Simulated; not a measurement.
Take Pt in the fcc (Cu type) structure (space group Fm-3m, No. 225; relaxed with 0.1 eV smearing) as the base.

```xyz
1
Lattice="0.0000 1.9599 1.9599 1.9599 0.0000 1.9599 1.9599 1.9599 0.0000" Properties=species:S:1:pos:R:3 pbc="T T T"
Pt     0.0000     0.0000     0.0000
```

Cartesian axes are those of the cell as printed.

The values are results of PBEsol/PAW, scalar-relativistic without spin-orbit coupling, not measurements.

Strains are applied to the cell and any free atomic positions relax; under biaxial strain the out-of-plane vector relaxes too.

One change was made to it. Results:

The energy rises by 2.6 meV/atom; the shortest interatomic distance decreases by 0.0524 bohr, from 5.238 bohr to 5.185 bohr.

Q: What was done to the base?
(A) biaxial strain +2.00 %, plane normal [001], relaxed out of plane
(B) biaxial strain −1.50 %, plane normal [001], relaxed out of plane
(C) biaxial strain +0.50 %, plane normal [001], relaxed out of plane
(D) biaxial strain +2.50 %, plane normal [001], relaxed out of plane
(E) biaxial strain −1.00 %, plane normal [001], relaxed out of plane

A: E, biaxial strain −1.00 %, plane normal [001], relaxed out of plane. For comparison, the energy relative to the base in the other runs: biaxial strain +2.00 %, plane normal [001], relaxed out of plane gives +8.4 meV/atom; biaxial strain +0.50 %, plane normal [001], relaxed out of plane gives +0.6 meV/atom; biaxial strain +2.50 %, plane normal [001], relaxed out of plane gives +13 meV/atom; biaxial strain −1.50 %, plane normal [001], relaxed out of plane gives +6.1 meV/atom.

Stability against distortions was not tested. The final runs are not spin-polarised.
